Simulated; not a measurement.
Consider a 128-atom cell of (Al,Ga)N started in the wurtzite structure, site fractions Al 0.500, Ga 0.500, short-range order -0.06 among the nearest mixed sites of the first mixed sublattice (0 is random, a negative value favours unlike neighbours), space group P1 at the end. Its start:

```
CELL_PARAMETERS angstrom
     12.69144    -0.00003    -0.00019
     -6.34575    10.99072     0.00004
     -0.00015    -0.00005    10.24213
ATOMIC_POSITIONS crystal
  Al 0.08321 0.16706 0.00100
  Al 0.08281 0.16673 0.49884
  Ga 0.08175 0.41466 0.99910
  Al 0.08456 0.41671 0.50024
  Ga 0.08043 0.66558 0.99984
  Ga 0.08242 0.66524 0.49953
  Ga 0.08249 0.91643 0.99968
  Ga 0.08275 0.91701 0.49881
  Ga 0.33510 0.16757 0.00037
  Ga 0.33429 0.16789 0.49808
  Ga 0.33325 0.41595 0.99962
  Al 0.33340 0.41663 0.49893
  Ga 0.33427 0.66657 0.00209
  Al 0.33332 0.66681 0.49733
  Ga 0.33430 0.91824 0.99911
  Al 0.33552 0.91717 0.50015
  Al 0.58430 0.16814 0.99840
  Al 0.58370 0.16706 0.50012
  Al 0.58505 0.41744 0.00167
  Al 0.58349 0.41686 0.49631
  Al 0.58523 0.66665 0.00002
  Ga 0.58459 0.66717 0.49812
  Ga 0.58523 0.91735 0.00002
  Al 0.58336 0.91647 0.49916
  Ga 0.83281 0.16758 0.99860
  Ga 0.83318 0.16593 0.49987
  Al 0.83182 0.41694 0.99938
  Ga 0.83168 0.41653 0.49964
  Al 0.83158 0.66417 0.00063
  Al 0.83184 0.66528 0.49867
  Ga 0.83266 0.91582 0.00062
  Al 0.83235 0.91662 0.49841
  Al 0.16684 0.08474 0.24957
  Ga 0.16682 0.08424 0.74925
  Ga 0.16622 0.33224 0.25202
  Al 0.16560 0.33285 0.74756
  Al 0.16646 0.58340 0.25125
  Ga 0.16523 0.58212 0.74737
  Ga 0.16697 0.83254 0.25031
  Al 0.16751 0.83329 0.74782
  Ga 0.41822 0.08477 0.25057
  Al 0.41772 0.08315 0.74813
  Al 0.41880 0.33455 0.25032
  Ga 0.41729 0.33421 0.74855
  Ga 0.41835 0.58434 0.25032
  Ga 0.41668 0.58346 0.74850
  Al 0.41754 0.83322 0.25225
  Ga 0.41804 0.83490 0.74634
  Ga 0.66599 0.08306 0.25021
  Al 0.66626 0.08361 0.74815
  Al 0.66632 0.33424 0.24852
  Ga 0.66654 0.33247 0.75013
  Al 0.66671 0.58258 0.24861
  Ga 0.66722 0.58304 0.75053
  Al 0.66651 0.83288 0.25059
  Al 0.66696 0.83487 0.74855
  Al 0.91704 0.08279 0.25050
  Ga 0.91635 0.08356 0.74820
  Ga 0.91585 0.33455 0.24960
  Al 0.91651 0.33381 0.74870
  Al 0.91477 0.58230 0.24904
  Al 0.91592 0.58290 0.75020
  Ga 0.91452 0.83143 0.25027
  Ga 0.91500 0.83165 0.74811
  N  0.08079 0.16284 0.18772
  N  0.08463 0.16977 0.68462
  N  0.08565 0.42038 0.19019
  N  0.08051 0.41216 0.68711
  N  0.08000 0.66198 0.19206
  N  0.08043 0.66791 0.69161
  N  0.08515 0.92019 0.19126
  N  0.08480 0.91514 0.69035
  N  0.33206 0.16923 0.19279
  N  0.33583 0.16511 0.68971
  N  0.33543 0.41479 0.19095
  N  0.32897 0.41457 0.68565
  N  0.33139 0.66874 0.19375
  N  0.33271 0.66694 0.68263
  N  0.33653 0.91521 0.19032
  N  0.33185 0.91877 0.68676
  N  0.58620 0.17145 0.18475
  N  0.58174 0.16292 0.68689
  N  0.58321 0.41689 0.18925
  N  0.58386 0.41675 0.68185
  N  0.58862 0.66924 0.18750
  N  0.58629 0.67110 0.68973
  N  0.58115 0.91207 0.19209
  N  0.58817 0.91954 0.68596
  N  0.83563 0.16505 0.19054
  N  0.83114 0.16912 0.69195
  N  0.83047 0.41847 0.18667
  N  0.83694 0.41877 0.69143
  N  0.83109 0.66223 0.18710
  N  0.83454 0.66326 0.68492
  N  0.83072 0.91823 0.19229
  N  0.82967 0.91517 0.68468
  N  0.16490 0.08608 0.43563
  N  0.16537 0.08603 0.94086
  N  0.16661 0.33291 0.44401
  N  0.16464 0.32911 0.93442
  N  0.16832 0.58077 0.43807
  N  0.16698 0.58312 0.93861
  N  0.17182 0.83550 0.44129
  N  0.16678 0.83358 0.93410
  N  0.41927 0.08158 0.44187
  N  0.42142 0.08603 0.93496
  N  0.41910 0.33839 0.43667
  N  0.42271 0.33647 0.93993
  N  0.41364 0.58168 0.44190
  N  0.42127 0.58520 0.94081
  N  0.41741 0.83318 0.43963
  N  0.41734 0.83330 0.93733
  N  0.66285 0.08171 0.44186
  N  0.66449 0.08535 0.93497
  N  0.66184 0.33023 0.43549
  N  0.66627 0.33395 0.94302
  N  0.66836 0.58110 0.43502
  N  0.66644 0.58230 0.94374
  N  0.66808 0.83752 0.43693
  N  0.66518 0.82943 0.93510
  N  0.91869 0.08125 0.43739
  N  0.92020 0.08485 0.93984
  N  0.92081 0.33581 0.44069
  N  0.91369 0.33627 0.93571
  N  0.91410 0.58486 0.43490
  N  0.91112 0.58076 0.93731
  N  0.91140 0.83029 0.44211
  N  0.91321 0.82732 0.94033
```

The mixing enthalpy is taken against the end members in the wurtzite type, relaxed in the same cell and mesh.

All values below come from PBE (plane waves to 420 eV, PAW). Scalar-relativistic, without spin–orbit coupling; PBE gaps are too small against experiment. Its k-point mesh 2×2×2, Fermi–Dirac width 0.01 eV.

| end member | weight | volume per atom (Å³) | PBE gap (eV) |
|---|---|---|---|
| AlN | 0.500 | 10.65 | 4.03 |
| GaN | 0.500 | 11.76 | 1.71 |

Question: Predict the alloy's volume, bond lengths, mixing enthalpy and gap.

Answer: The volume per atom is 11.19 Å³ and the Al–N bonds (within 1.22 times the sum of covalent radii) is 1.909 Å on average, from 1.892 to 1.929 (128). The Ga–N bonds (within 1.22 times the sum of covalent radii) comes out as 1.966 Å on average, from 1.944 to 1.989 (128), the mixing enthalpy per site of the mixed sublattice is 10 meV and the departure of the mean lattice parameter from Vegard's line comes out as under 0.15 %, inside the noise of the relaxations. The PBE gap over the mesh and listed points off it is 2.80 eV and the gap bowing from this cell (PBE) is 0.3 eV.
